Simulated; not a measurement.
# PbTiO3 under a change: isotropic strain −4.18 %

Consider PbTiO$_{3}$ (space group P4mm, No. 99; a = 3.8391 Å, c = 4.7815 Å).

It is then changed as follows: every lattice vector is shortened by 4.18 %; the atoms relax in the strained cell.

Level of theory: PBE, PAW, cutoff 420 eV, no SOC. Settings: 9×9×7 k-points, 0.05 eV Fermi–Dirac smearing.

| quantity | base | changed | shift |
|---|---|---|---|
| volume per atom | 14.09 Å³ | 12.40 Å³ | -1.69 Å³ |
| space group | P4mm (No. 99) | P4mm (No. 99) | – |
| energy relative to the base (free energy F) | 0 meV/atom | +69 meV/atom | +69 meV/atom |
| band gap | 1.97 eV | 1.69 eV | -0.28 eV |
| gap character | indirect, X → Z | indirect, X → Z | – |
| smallest direct gap | 2.89 eV | 2.61 eV | -0.28 eV |
| width of the top valence band | 1.37 eV | 1.80 eV | +0.423 eV |

Final structure:

```
PbTiO3
1.0
    3.67858     0.00000     0.00000
    0.00000     3.67858     0.00000
    0.00000     0.00000     4.58162
Ti Pb O
1 1 3
Cartesian
  1.83929   1.83929   2.21966
  0.00000   0.00000   0.04047
  1.83929   1.83929   3.98895
  1.83929   0.00000   1.69991
  0.00000   1.83929   1.69991
```

Cost of the whole job for the changed cell (relaxation, final SCF and bands): roughly 110 core-seconds.

With Pb present, leaving out spin-orbit coupling can change the band edges. Whether these cells are dynamically stable was not tested. All final runs are without spin polarisation.
